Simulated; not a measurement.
The starting structures come from a database of crystals and need not be the phases stable at ambient conditions.

 Where the default PAW files enter, the runs use the earlier of the program's two default sets.

Crystal: SrAlSiH (P3m1, not sure to be the ambient phase, 4 atoms a cell, 19.2 Å³ an atom, -2 GPa at this level); planes in its conventional cell.

Level of theory: PBEsol (plane waves, PAW).

The gap is the functional's own, uncorrected, and κ follows it; spin-orbit coupling is left out. Mid-gap values are interpolated between the computed energies.

```json
[
 {"plane": "(001)", "area of the cell (Å²)": "15.5", "mid-gap κ (1/Å)": "0.15", "largest κ in the gap (1/Å)": "0.15"},
 {"plane": "(110)", "area of the cell (Å²)": "36.4", "mid-gap κ (1/Å)": "___", "largest κ in the gap (1/Å)": "___"}
]
```

The slowest decay depends on the direction. Supply the withheld values.


- (110), mid-gap κ (1/Å): 0.09
- (110), largest κ in the gap (1/Å): 0.10
